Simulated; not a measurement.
Base system: Rh in the fcc (Cu type) structure (space group Fm-3m, No. 225; a = 3.802 Å; relaxed with 0.1 eV smearing). Axes: x, y, z lie along the cube axes.

All numbers come from Kohn–Sham DFT with the r2SCAN functional, run with PAW and 500 eV plane waves, spin-orbit coupling left out.

Strains are applied to the cell and any free atomic positions relax.

One change was made to it. Results:

The energy rises by 18 meV/atom; the shortest interatomic distance shrinks by 0.040 Å (2.688 Å → 2.648 Å); the pressure (mean of the normal stresses, compression positive) goes from zero to 9.4 GPa.

**Question.** Name the change that was made.
(A) uniaxial strain ε_zz = −2.50 %
(B) uniaxial strain ε_zz = −1.50 %
(C) uniaxial strain ε_zz = −3.00 %
(D) uniaxial strain ε_zz = −1.00 %
(E) uniaxial strain ε_zz = −0.50 %

**Answer.** C, uniaxial strain ε_zz = −3.00 %. For comparison, the energy relative to the base in the other runs: uniaxial strain ε_zz = −1.50 % gives +4.4 meV/atom; uniaxial strain ε_zz = −1.00 % gives +1.9 meV/atom; uniaxial strain ε_zz = −0.50 % gives +0.5 meV/atom; uniaxial strain ε_zz = −2.50 % gives +13 meV/atom.

Stability against distortions was not tested. The final runs are not spin-polarised.
